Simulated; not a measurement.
## N on monolayer 1H MoS2, one in a 3x3 cell, started at the site 'top S'

Host crystal: monolayer 1H MoS2, with a band gap (PBE, scalar-relativistic without spin-orbit coupling).

Computed with PBE (plane waves to 420 eV, PAW).

Slab: 28 atoms; k 2x2x1, smearing 0.01 eV, dipole-corrected; 1 atoms held, the rest relaxed; held to the part of the start's symmetry that mesh and held atoms allow; spin-polarised, ending with about 1.0 μB a cell; orders that need a larger cell were not tried, no spin-orbit, no U, no dispersion correction. At the end it is bonded to S. In PBE it is, or lies within 0.03 eV of, the lowest of the starts that converged.

| Quantity | Result |
|---|---|
| adsorption energy against ½ N2(g) | 87.1 kcal/mol |
| change of the step from the bottom to the top vacuum level, against the clean slab | 0.60 eV |
| energy released by relaxation | 0.74 eV |
| height of the binding atom over the mean of the host atoms within 0.3 Å of the top one | 1.526 Å |
| magnetic moment of the cell | 1.00 μB |
| nearest host atoms of the binding atom | S at 1.53 Å, S at 3.52 Å, S at 3.52 Å |
| largest move of a host atom | 0.04 Å |
| cost | roughly 22 core-minutes |

A negative adsorption energy means that the adsorbate is more stable on the surface than in its reference.
